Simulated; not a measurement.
InP (R3m), PBEsol with spin-orbit coupling, rigid bands: Condition of this run: uniaxial stress along [111] of -2 GPa (compression positive) (the target of the relaxation). band gap 0.42 eV, N_c = 2.45e17 cm⁻³ and N_v = 1.17e19 cm⁻³ at 300 K, direction-averaged conductivity masses of 0.0516 mₑ (electrons) and 0.469 mₑ (holes, which are much heavier along [111] than across it under this tension). Take k_BT = 0.02585 eV.

### Question
What thermal injection velocity √(2k_BT/πm) limits a ballistic channel?

### Answer
2.37e7 cm/s for electrons and 7.86e6 cm/s for holes, a ratio of √(m_h/m_e) = 3.01, for dilute carriers.

### Question
Find the intrinsic carrier density and the intrinsic Fermi level.

### Answer
n_i = √(N_c N_v) exp(−E_g/2k_BT) = 1.69e18 × exp(−8.12) = 5.0e14 cm⁻³. The level lies (k_BT/2) ln(N_v/N_c) = 50 meV from mid-gap (positive towards the conduction band). Each 0.1 eV added to the gap lowers n_i by a factor of 6.9.

Rigid, parabolic bands with the computed gap, which PBEsol puts far too low for InP, so the real n_i is orders of magnitude smaller; masses take one relaxation time for all states.
